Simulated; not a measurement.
Starting geometry of a relaxation of a model of amorphous Si32La4O82 on silicon (001), as a machine-learned potential (CHGNet) left it. It is a model cell: composition and starting density were chosen by hand.

```xyz
182
Lattice="10.9400 0.0000 0.0000 0.0000 10.9400 0.0000 0.0000 0.0000 26.0032" Properties=species:S:1:pos:R:3 pbc="T T T"
Si     1.1289     1.3822     0.7582
Si     4.6935     4.5261     0.0038
Si     1.6162     6.3543     0.3320
Si     4.4869     9.6546     0.0328
Si     6.5282     1.1931     0.2226
Si    10.1247     4.3281     0.0204
Si     6.4076     6.2266     0.1881
Si     9.2896    10.0940    25.7499
Si    10.7940     2.9269     1.8084
Si     2.5331     0.1052     2.0424
Si    10.7622     8.2827     1.7475
Si     3.0525     5.2181     1.6224
Si     5.4272     2.8115     1.4564
Si     8.1463     0.1449     1.5606
Si     5.5951     8.0859     1.4081
Si     8.2212     5.4143     1.4576
Si     1.4952     4.0783     3.0142
Si     4.2009     1.4119     3.0052
Si     1.2005     9.5848     3.2532
Si     4.1816     6.8646     2.8995
Si     6.8710     4.0713     2.8871
Si     9.5124     1.3877     3.0302
Si     6.8997     9.5053     2.8551
Si     9.4810     6.7750     2.9395
Si    10.8108     0.0256     4.5198
Si     2.8293     2.7001     4.3840
Si     0.0451     5.4708     4.2438
Si     2.7938     8.1855     4.3282
Si     5.5429    10.8703     4.2846
Si     8.1460     2.7340     4.3362
Si     5.5339     5.4791     4.3002
Si     8.1855     8.1748     4.3280
Si     1.4590     1.2844     5.7121
Si     4.2195     4.0764     5.6933
Si     1.4759     6.7442     5.6181
Si     4.1813     9.5256     5.6989
Si     6.8687     1.2820     5.7046
Si     9.5600     4.1484     5.5877
Si     6.8370     6.8537     5.7343
Si     9.5474     9.4516     5.8064
Si     0.1037     2.8289     6.8167
Si     2.8286    10.8095     7.1220
Si     0.1100     7.9801     7.0501
Si     2.8808     5.4752     7.0195
Si     5.5287     2.6532     7.0834
Si     8.1781    10.8577     7.1548
Si     5.4989     8.2230     7.1925
Si     8.2101     5.4429     7.0409
Si     1.5826     3.9539     8.2337
Si     4.3053     1.1310     8.4555
Si     1.7064     9.1283     8.3835
Si     4.0762     6.8712     8.5173
Si     6.7483     4.1843     8.3544
Si     9.6361     1.5116     8.0415
Si     6.8275     9.5550     8.6788
Si     9.7632     6.5583     8.4333
Si    10.7038    10.0075     9.0784
Si     3.0389     2.6934     9.5106
Si     0.0701     5.0035     9.5446
Si     3.0664     8.2750    10.3628
Si     5.2714    10.6604    10.1743
Si     8.6086     3.0083    10.7716
Si     5.5493     5.6251     9.7570
Si     7.6571     7.9714    10.1186
Si     2.9638     7.1188    13.5595
Si    10.1221     0.4691    19.0798
Si     9.9626     5.6273    20.9555
Si     1.7829     7.1563    21.4774
Si     1.2287     2.8585    24.2484
Si    10.1519     0.5934    11.5602
Si     3.9956     4.1048    23.7371
Si    10.0682     9.5029    14.9987
Si     8.6894     3.0068    20.3805
Si    10.7061     0.4284    23.3868
Si     7.6577     4.8259    13.0874
Si     7.8113     0.4769    23.7061
Si     3.7617     0.3135    20.0670
Si     4.5442     5.9537    22.1392
Si     0.6855     6.9989    15.6386
Si     9.4050     4.7733    15.8993
Si     4.1036     0.4879    15.6420
Si     7.3111     6.9837    20.7095
Si     5.0796     9.3503    17.9466
Si    10.8559     4.6436    12.1532
Si     2.3516     2.5185    12.3802
Si     1.3397     0.5522    14.5951
Si     5.8174     0.2245    13.3072
Si     6.4755     1.0817    21.1237
Si     0.2105     2.3755    16.7841
Si     8.1666     9.5302    12.9195
Si     4.6152     4.5462    12.6705
Si     1.2437     9.9932    21.0996
Si     8.4865     5.3649    18.6116
Si     3.1930     7.7937    24.0062
Si     7.6128     9.7232    19.3482
Si     3.5577     6.9771    16.4519
La     8.5724     1.7318    14.5206
La     1.9403     9.9420    17.9029
La     0.0078     7.9094    11.7563
La     3.6572     3.3900    17.7031
O     10.8385     1.0171    17.7014
O      6.6918     0.2749    22.5180
O     10.3480    10.0195    10.7769
O      8.6581     6.4621    21.5162
O      0.4906    10.1407    14.2514
O      6.6875     9.2078    18.0846
O      2.9838     0.9722    18.8029
O      7.3311     6.3459    19.1830
O      2.3046     3.8659    23.5482
O      8.1587    10.0058    24.4905
O      4.4383    10.8684    14.1569
O      1.2368     7.7560     1.0551
O      4.2361     2.0203    16.0576
O      1.3517     7.0534    14.1245
O      8.2217     3.7927    19.0126
O      8.4747     4.3750    14.6175
O      0.5178    10.7169    19.7756
O      1.8929     7.2074    16.7518
O      9.7788     3.2576    16.5113
O      3.7938     3.1254    12.8693
O      4.7001    10.4339    16.8026
O      6.0274     4.5026    13.4996
O      4.8713     1.2540    20.8027
O      1.4563     3.2224    17.2845
O      1.1480     3.6039    12.5828
O      8.9698     1.4234    10.6928
O     10.8067     5.5920    15.7023
O      3.1567     6.3452    21.1286
O      5.4017     0.0220    25.7229
O      9.1638    10.6435    15.6284
O      9.2901     8.6521    13.7892
O      4.8449     4.8349    11.0967
O      4.3871     9.8452    19.3727
O      2.7442     7.9701    12.1915
O      1.4454     8.4681    20.4522
O      2.4325     0.0880    15.7666
O      7.0016     0.1852    19.8722
O      8.4959     5.5408    16.9993
O      9.1194    10.1437    18.8272
O      9.8291     8.7285     0.3986
O      2.0294     8.0364    22.8485
O     10.6533     8.2883    15.9648
O     10.7129     3.5029    24.6193
O      9.2386     7.4915     9.8312
O      4.2311     8.0038    17.5656
O      2.3317     1.9657    10.8693
O      0.8454     1.6271    23.1870
O      6.5121     1.4902    14.0193
O      0.3977     1.7044    15.2752
O      9.5781     1.6863    19.9710
O      0.2093     5.6517    25.8917
O      6.7040     6.7009    10.4220
O      4.4929     7.1168    23.3144
O      7.3309     2.4797    21.1278
O     10.8330     0.7099     8.9353
O      8.9748     0.0225    12.7356
O      7.3049     1.6107    24.7605
O      6.7714     9.8273    13.6777
O     10.5982    10.8095    24.9241
O      1.9745     2.1647    25.5353
O      9.6529     4.0194    21.2519
O      2.4900     6.7631    25.0164
O      7.9500     8.7182    11.5640
O      9.2056     0.9176    22.9221
O      5.9024     6.5368    21.3249
O      0.6946     5.7390    10.9996
O      0.2627    10.1652    22.3584
O     10.0817     3.8891    10.6428
O      7.5378     8.6114    20.5291
O      3.2161    10.0165     0.9599
O      0.4467     6.1985    21.5060
O      9.9336     5.7836    19.2938
O      7.6135     3.3583     9.5864
O      3.8924     5.4356    16.6875
O      3.7598     9.1761    24.6242
O      2.0774     1.2088    13.3474
O      2.6998    10.7194    21.2106
O      5.7042     0.3685    11.6914
O      3.5693     5.6447    13.3135
O      8.0612     3.3336    12.2933
O      4.1348     9.5116    10.6224
O      3.7419     7.6465    14.9337
```

The numbers are results of PBE, scalar-relativistic without spin-orbit coupling (plane waves to 420 eV, PAW), not measurements. Sampling: the zone centre alone; Fermi-Dirac width 0.05 eV; no spin polarisation. The cell may change along c alone.

Cut-offs for bonds: Si-Si 2.60 Å, Si-La 3.20 Å, Si-O 2.04 Å, La-La 3.96 Å, La-O 3.00 Å, O-O 1.58 Å. Two cations that share two anions don't count as bonded, nor two that share one unless they lie closer than Si-Si 2.38 Å, Si-La 3.11 Å, La-La 3.85 Å.

Q: What does the relaxation do?

A: The energy falls by 30 meV/atom in 22 steps, and the largest force component goes from 1.95 to 0.028 eV/Å. Self-consistency was reached. The volume changes by +1.1 %, to 3146.3 Å³ (the energy change holds a step of up to some meV/atom where a fresh plane-wave basis is taken at the new cell). Stress components of up to 1.1 GPa stay. Mean coordination at one set of cut-offs (metal atoms count anions alone where O, N, F or Cl are present; crystal and film together): Si 3.89 to 3.91, La 6.00 to 5.25, O 2.23 to 2.18. A later run seeded with moments kept them.

Q: Which 12 atoms move most, and how (Å, apart from the cell's own change and a common shift)?

A: 
| atom | dx | dy | dz |
|---|---|---|---|
| O134 | -0.29 | 0.29 | 0.77 |
| Si60 | -0.23 | 0.03 | -0.63 |
| La99 | 0.62 | 0.22 | -0.07 |
| O114 | 0.08 | -0.46 | 0.47 |
| O170 | 0.42 | -0.22 | 0.40 |
| Si57 | -0.03 | 0.60 | -0.04 |
| O155 | 0.06 | 0.59 | 0.09 |
| O127 | -0.32 | 0.23 | 0.43 |
| O158 | -0.14 | -0.37 | -0.34 |
| O121 | -0.41 | -0.28 | -0.01 |
| O174 | -0.20 | -0.11 | 0.38 |
| Si7 | 0.26 | -0.07 | -0.36 |
